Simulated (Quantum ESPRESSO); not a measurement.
A user runs Quantum ESPRESSO on a (001) slab of TaC (cut from a parent of space group no. 225; 8 atoms in the cell) and asks whether the run is sound. The aim is a self-consistent single point with DFT, PBE, plane waves, GBRV 1.5 ultrasoft (PBE) pseudopotentials.

Cell that was meant: a = 3.1039 Å, b = 4.3896 Å, c = 20.7016 Å, α = 90.00°, β = 90.00°, γ = 135.00°.

Part of the input:

```fortran
  ibrav = 0
  nat = 8
  ntyp = 2
  ecutwfc = 8
  ecutrho = 64
  occupations = 'smearing'
  smearing = 'gauss'
  degauss = 0.0073499
```

Output, abridged:

```
     Message from routine setup:
     using ibrav=0 with symmetry is DISCOURAGED, use correct ibrav instead
     G-vector sticks info
   [... lines left out ...]
        k(    2) = (   0.0000000   0.1250000   0.0000000), wk =   0.1250000
        k(    3) = (   0.0000000   0.2500000   0.0000000), wk =   0.1250000
   [... 12 lines left out ...]

     Dense  grid:    11707 G-vectors     FFT dimensions: (  15,  24, 100)

     Smooth grid:     4135 G-vectors     FFT dimensions: (  12,  16,  72)

     Initial potential from superposition of free atoms

     starting charge      67.9954, renormalised to      68.0000

     negative rho (up, down):  3.813E-01 0.000E+00
     Self-consistent Calculation

     iteration #  1     ecut=     8.00 Ry     beta= 0.30

     negative rho (up, down):  3.258E-01 0.000E+00

     total energy              =    -591.11362284 Ry
     estimated scf accuracy    <       8.68708012 Ry

     iteration #  2     ecut=     8.00 Ry     beta= 0.30

     negative rho (up, down):  6.903E-01 0.000E+00

     total energy              =    -586.64688300 Ry
     estimated scf accuracy    <       5.73013764 Ry

     iteration #  3     ecut=     8.00 Ry     beta= 0.30

     negative rho (up, down):  5.926E-01 0.000E+00

     total energy              =    -587.57878182 Ry
     estimated scf accuracy    <       0.96780664 Ry

   [... 37 blocks of this kind left out ...]

     iteration # 41     ecut=     8.00 Ry     beta= 0.30

     negative rho (up, down):  3.035E-01 0.000E+00

     total energy              =    -587.56903694 Ry
     estimated scf accuracy    <          1.2E-10 Ry

     iteration # 42     ecut=     8.00 Ry     beta= 0.30

     negative rho (up, down):  3.035E-01 0.000E+00
     End of self-consistent calculation

     the Fermi energy is     7.4954 ev

!    total energy              =    -587.56903695 Ry
     estimated scf accuracy    <          5.2E-11 Ry
     smearing contrib. (-TS)   =      -0.00073068 Ry
     internal energy E=F+TS    =    -587.56830627 Ry

     convergence has been achieved in  42 iterations

     negative rho (up, down):  3.035E-01 0.000E+00

     Forces acting on atoms (cartesian axes, Ry/au):

     atom    1 type  1   force =     0.00000000    0.00000000   -0.04240321
     atom    2 type  1   force =     0.00000000    0.00000000   -0.12731734
     atom    3 type  1   force =     0.00000000    0.00000000    0.12731734
     atom    4 type  1   force =     0.00000000    0.00000000    0.04240321
   [... lines left out ...]
     Total force =     0.201503     Total SCF correction =     0.000033
   [... lines left out ...]

     negative rho (up, down):  3.035E-01 0.000E+00
          total   stress  (Ry/bohr**3)                   (kbar)     P=    -4414.86
  -0.02979675   0.00000000   0.00000000        -4383.25        0.00        0.00
   0.00000000  -0.02979675  -0.00000000            0.00    -4383.25       -0.00
   0.00000000  -0.00000000  -0.03044129            0.00       -0.00    -4478.07

   JOB DONE.
```

Is anything amiss in this input, and did it matter?

The run is not sound. The fault is a basis or grid far too coarse for these potentials. The error of an incomplete plane-wave basis or grid does not cancel at such settings. To fix it, restore the cutoff that the potentials need and check convergence. The run converged in 42 iterations without an error; against the sound input the free energy goes up by 44.4 eV/atom and the largest force goes from 2.009 to 3.273 eV/Å.

The sound input it was made from differs as follows (other fixes are possible):
```diff
-  ecutwfc = 8
-  ecutrho = 64
+  ecutwfc = 40
+  ecutrho = 320
```

With that input, the run converged in 33 iterations: free energy E − TS -8349.1035 eV; Fermi level (on the code's own zero) 7.04 eV; pressure averaged over the cell with its vacuum 0.64 GPa; largest force (vector length) 2.009 eV/Å (DFT, PBE, plane waves, GBRV 1.5 ultrasoft (PBE) pseudopotentials).

On the sound input: the starting cell comes from a database of computed structures (which also holds hypothetical and non-ambient phases and stackings), without a prior relaxation at this level. The slab is cut from that crystal, and its faces are unrelaxed. Its lattice was rescaled in the plane by a random factor within 2.5 % of one. Spin polarisation is off. Forces in this geometry exceed 1 eV/Å.
